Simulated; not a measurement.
Start of a relaxation of (Ga,In)As alloy cell GaIn3As4 (zinc blende start), prepared with a machine-learned potential:

```
CELL_PARAMETERS angstrom
     -0.00341     6.08442     6.08395
      6.08413    -0.00337     6.08391
      6.08467     6.08492    -0.00391
ATOMIC_POSITIONS crystal
  In 0.00055 0.99901 0.99719
  In 0.00013 0.99912 0.50431
  In 0.00212 0.50305 0.99529
  Ga 0.99756 0.49763 0.50144
  In 0.50444 0.00245 0.99901
  Ga 0.49680 0.99825 0.50395
  In 0.49687 0.50051 0.99535
  In 0.49978 0.49955 0.50322
  As 0.12619 0.12497 0.12526
  As 0.13555 0.13582 0.61493
  As 0.11728 0.61899 0.14322
  As 0.11950 0.61903 0.61676
  As 0.61972 0.11987 0.14511
  As 0.61978 0.11911 0.61955
  As 0.62427 0.62478 0.12408
  As 0.63537 0.63688 0.61305
```

The numbers are results of PBE (plane waves to 420 eV, PAW), not measurements. No spin–orbit coupling. Its k-point mesh 4×4×4, Fermi–Dirac width 0.01 eV.

Held fixed: nothing of the cell; free forces relaxed under 0.03 eV/Å.

**Question.** What does it relax into, and how much energy is released?

**Answer.** The energy falls by 0.046 eV, and the end has space group Cm.

```
CELL_PARAMETERS angstrom
      0.00316     6.07644     6.08638
      6.07657     0.00333     6.08622
      6.07970     6.07940     0.00020
ATOMIC_POSITIONS crystal
  In 0.99992 0.99967 0.99926
  In 0.99972 0.99994 0.50085
  In 0.99997 0.50049 0.99939
  Ga 0.00009 0.50013 0.49979
  In 0.50082 0.00053 0.99971
  Ga 0.49985 0.00033 0.50011
  In 0.49935 0.50001 0.99909
  In 0.49968 0.49983 0.50126
  As 0.12498 0.12470 0.12499
  As 0.13411 0.13438 0.61568
  As 0.11946 0.61978 0.14005
  As 0.11976 0.61992 0.62001
  As 0.61997 0.12007 0.14032
  As 0.61977 0.11994 0.62034
  As 0.62424 0.62476 0.12534
  As 0.63421 0.63454 0.61555
```
